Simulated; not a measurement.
Worked calculations on one periodic cell of amorphous gallium oxide (Ga28O42): Ga28O42, 70 atoms, volume 904.3 Å³, made by a melt-quench on the CHGNet potential and relaxed with DFT. Method: PBE, scalar-relativistic without spin-orbit coupling (plane waves to 420 eV, PAW). Sampling: a 2×2×2 Γ-centred mesh; Fermi-Dirac width 0.02 eV; no spin polarisation. The cell is small and was quenched far faster than a real film, so it is one sample of the glass.

What are its mass density and number density?

Mass: 28 × 69.723 + 42 × 15.999 = 2624.2 u. With 1 u/Å³ = 1.66054 g/cm³ the density is 2624.2 × 1.66054 / 904.3 = 4.82 g/cm³; the number density is 70 / 904.3 = 0.0774 atoms/Å³.

Total energies at the same level (extrapolated to zero smearing): the glass cell -129770.536 eV at 1.0 GPa; beta Ga2O3, relaxed, -18540.1190 eV for 10 atoms.

How much energy would crystallisation to that phase release at 0 K?

Per atom: -129770.536/70 − (-18540.1190/10) = -1853.8648 − (-1854.0119) = +0.147 eV. A formula unit has 5 atoms, so this is 0.736 eV, or 71 kJ/mol (1 eV = 96.485 kJ/mol). Slower cooling tends to lower it.

Count formal charges (Ga +3, O -2). What does the count lead one to expect at the Fermi level, and what does the calculation give?

28 × (+3) + 42 × (-2) = 0. The charges balance, so the anion-derived valence states can be full and a gap can open. The calculation finds a gap of 1.48 eV between the highest filled and lowest empty level on this mesh. The cell has 0 cation-cation bonds.

The cell was scaled and its atoms relaxed again at each volume (the zone centre alone): 877.1 Å³, 2.71 GPa; 904.3 Å³, 0.92 GPa; 958.5 Å³, -2.78 GPa.

Estimate the bulk modulus over this range from B = −dP/d ln V.

Between the ends: −(-2.78 − 2.71) / ln(958.5/877.1) = 62 GPa, a mean over the range at 0 K with the atoms relaxed.
